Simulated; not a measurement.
Start of a relaxation of zinc blende CdSe, (110) cell, strained to CdTe (CdSe held in this type, which need not be the stable form; held in plane at the lattice of CdTe):

```yaml
crystal:
  lattice:
    - [4.67978, 0.00000, 0.00000]
    - [0.00000, 6.61629, 0.00000]
    - [0.00000, 0.00000, 4.18706]
  atoms:
    - { symbol: Cd, position: [0.00000, 0.00000, 0.00000] }
    - { symbol: Se, position: [0.50000, 0.25000, 0.00000] }
    - { symbol: Cd, position: [0.50000, 0.50000, 0.50000] }
    - { symbol: Se, position: [0.00000, 0.75000, 0.50000] }
```

Calculation: PBE (plane waves to 420 eV, PAW). Scalar-relativistic, without spin–orbit coupling. Its k-point mesh 7×5×8, Fermi–Dirac width 0.01 eV.

Held fixed: cell quantities a, b, angles; free forces relaxed under 0.01 eV/Å.

**Question.** What does it relax into, and how much energy is released?

**Answer.** The energy falls by 0.030 eV, and the end has space group Imm2, which the start had and the run cannot lower.

```yaml
crystal:
  lattice:
    - [4.67978, 0.00000, 0.00000]
    - [0.00000, 6.61629, 0.00000]
    - [0.00000, 0.00000, 4.16019]
  atoms:
    - { symbol: Cd, position: [0.00000, 0.00788, 0.00000] }
    - { symbol: Se, position: [0.50000, 0.24212, 0.00000] }
    - { symbol: Cd, position: [0.50000, 0.50788, 0.50000] }
    - { symbol: Se, position: [0.00000, 0.74212, 0.50000] }
```
